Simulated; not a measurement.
## A computed series for Fe: pressure series

Start from Fe in the bcc (W type) structure (space group Im-3m, No. 229; a = 2.787 Å; ferromagnetic).

Cell and atoms are relaxed at each pressure.

Level of theory: plane-wave PAW DFT at the PBEsol level (unnamed code 420 eV), no spin-orbit coupling.

Notes on the quantities. enthalpy: H = E + PV relative to the base's energy.

| case | lattice parameter a | enthalpy |
|---|---|---|
| base | 2.787 Å | – |
| pressure −2 GPa | 2.796 Å | -0.14 eV/atom |
| pressure −1 GPa | 2.791 Å | -0.07 eV/atom |
| pressure 0.3 GPa | 2.786 Å | +0.02 eV/atom |
| pressure 0.7 GPa | 2.784 Å | +0.05 eV/atom |
| pressure 1.5 GPa | 2.781 Å | +0.10 eV/atom |
| pressure 3 GPa | 2.774 Å | +0.20 eV/atom |
| pressure 5 GPa | 2.767 Å | +0.33 eV/atom |
| pressure 7.5 GPa | 2.758 Å | +0.50 eV/atom |
| pressure 10 GPa | 2.749 Å | +0.66 eV/atom |

The magnetic state is the one reached from the starting moments; the real material's order can differ, and small cells can't hold many antiferromagnetic ones. Load acts through the strain it causes; cell and atoms are relaxed under it. Whether these cells are dynamically stable was not tested. Competing high-pressure phases were not computed. The base started in Fmmm and relaxed to Im-3m at this level.
